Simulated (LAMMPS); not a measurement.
LAMMPS 22 Jul 2025, classical MD, EAM (Cu_mishin1.eam.alloy): Cu, 15587 atoms.

task: MD, nve
potential: EAM, Cu_mishin1.eam.alloy
copies of the repeat unit: 20×20×20
shape (slab and sphere leave vacuum in the box): sphere
temperature: 800 K
steps: 2000
timestep: 2 fs
neighbor skin: 2 Å
neigh_modify: every 1 delay 0 check yes
thermo: 100
newton: on (default)
atom_modify sort (bins of 2 Å where set): 1000 (default)
comm_style: brick (default)
box: 144.6 × 144.6 × 144.6 Å, the particle off centre in vacuum
start: generated fcc lattice, warmed in an untimed run
compared values: energy and forces of the first step, drift over the run

It runs on a single node (Arm Neoverse V2, 96 cores on 1 socket, no SMT, 1 L3 cache group).

Run on 64 ranks, it takes 5.0 s from launch to exit:

```bash
# ahead of the timed run: OMP_NUM_THREADS=1 mpirun -np 48 lmp -in in.warm -log none -nocite
OMP_NUM_THREADS=1 mpirun -np 64 lmp -in in.lmp -log log.lammps -nocite
```

From its output:

```
  using 1 OpenMP thread(s) per MPI task
  4 by 4 by 4 MPI processor grid
  15587 atoms
  master list distance cutoff = 7.50679
  ghost atom cutoff = 7.50679
Per MPI rank memory allocation (min/avg/max) = 3.213 | 3.301 | 3.89 Mbytes
88.4% CPU use with 64 MPI tasks x 1 OpenMP threads
...
Loop time of 4.72304 on 64 procs for 2000 steps with 15587 atoms

Performance: 73.173 ns/day, 0.328 hours/ns, 423.456 timesteps/s, 6.600 Matom-step/s
88.4% CPU use with 64 MPI tasks x 1 OpenMP threads

MPI task timing breakdown:
Section |  min time  |  avg time  |  max time  |%varavg| %total
---------------------------------------------------------------
Pair    | 0.053768   | 1.3242     | 4.3858     | 125.6 | 28.04
Neigh   | 0.00011242 | 0.01472    | 0.13008    |  31.9 |  0.31
Comm    | 0.0034248  | 0.053968   | 0.42552    |  39.7 |  1.14
Output  | 0.00051613 | 0.0015137  | 0.0016765  |   0.9 |  0.03
Modify  | 0.00028003 | 0.0033512  | 0.024631   |  13.6 |  0.07
Other   |            | 3.325      |            |       | 70.41

Nlocal:        243.547 ave        1970 max           0 min
Histogram: 56 0 0 0 0 0 0 0 0 8
Nghost:        420.109 ave        2540 max           0 min
Histogram: 32 24 0 0 0 0 0 0 0 8
Neighs:          15277 ave      130966 max           0 min
Histogram: 56 0 0 0 0 0 0 0 2 6

Total # of neighbors = 977729
Ave neighs/atom = 62.727209
Neighbor list builds = 46
Dangerous builds = 0
```

Each time is the median wall time of two to five repeats, run one at a time on the otherwise empty machine; start-up is included. Unless noted, each process is bound to its own block of adjacent cores. Build: PyPI wheel: MPICH, OPENMP and OPT packages. Other compilers and libraries give other times. Scratch files lie in a memory file system. A preparatory run goes ahead and isn't timed.

### Question
Read the timing block: which change would cut the largest part, on the same cores and with the result kept within 1.0 meV/atom in energy, 10 meV/Å in forces on 48 atoms, 0.20 meV an atom in drift of the total energy?

### Answer
The largest part is other (Other), 67 % of the time. One change that relieves it (others may too): going from processors = * * * (default) to processors = 64 1 1, one of the fastest among the values tried that keep the result: 5.0 s to 2.7 s (1.8× as fast). The largest move is in other (Other): 3.3 s to 1.3 s. The slowest rank's pair time is 3.31 times the mean in the first run and 2.60 times in the second; the others wait. As resolved by the program: grid of ranks 4 by 4 by 4 against 64 by 1 by 1. These two results differ by: energy equal as printed, forces on 48 atoms equal as printed, drift of the total energy equal as printed. Others tried: processors = 1 1 64 (2.8 s); processors = * * 1 (4.4 s); processors = 8 8 1 (4.4 s); processors = 4 4 4 (5.0 s).
